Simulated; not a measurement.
CsPbCl3: response to strain

The reference is CsPbCl3 in the cubic perovskite structure (space group Pm-3m, No. 221).

Space group Pm-3m (No. 221); a = b = c = 5.619 Å, α = β = γ = 90.00°

```json
[
 {"atom": "Cs", "site": "1a", "symmetry": "m-3m", "x": "0.0000", "y": "0.0000", "z": "0.0000"},
 {"atom": "Pb", "site": "1b", "symmetry": "m-3m", "x": "0.5000", "y": "0.5000", "z": "0.5000"},
 {"atom": "Cl", "site": "3c", "symmetry": "4/mm.m", "x": "0.0000", "y": "0.5000", "z": "0.5000"}
]
```

Strains are applied to the cell and any free atomic positions relax.

Calculations: PBEsol (plane waves to 420 eV, PAW, no spin-orbit coupling).

```json
[
 {"isotropic strain (%)": "-3", "pressure (GPa)": "2.8"},
 {"isotropic strain (%)": "-2.4", "pressure (GPa)": "?"},
 {"isotropic strain (%)": "-1.8", "pressure (GPa)": "1.6"},
 {"isotropic strain (%)": "-1.2", "pressure (GPa)": "1.0"},
 {"isotropic strain (%)": "-0.6", "pressure (GPa)": "0.5"},
 {"isotropic strain (%)": "0", "pressure (GPa)": "0.0"}
]
```

Question: Fit P = P₀ − Bδ + Cδ² with δ = (1 + ε)³ − 1 to the rows shown and predict the withheld row.

Answer: Least squares on the printed values gives P₀ = 0.0 GPa, B = 26.4 GPa, C = 65.3 GPa (largest residual 0.0 GPa); this predicts 2.2 GPa, and the run gives 2.2 GPa, in agreement.

Whether these cells are dynamically stable was not tested. Many cubic perovskites are stable only at high temperature; tilts and polar distortions were not tested. This is not the structure that CsPbCl3 has at room temperature and ambient pressure.

The program is a first-principles code.
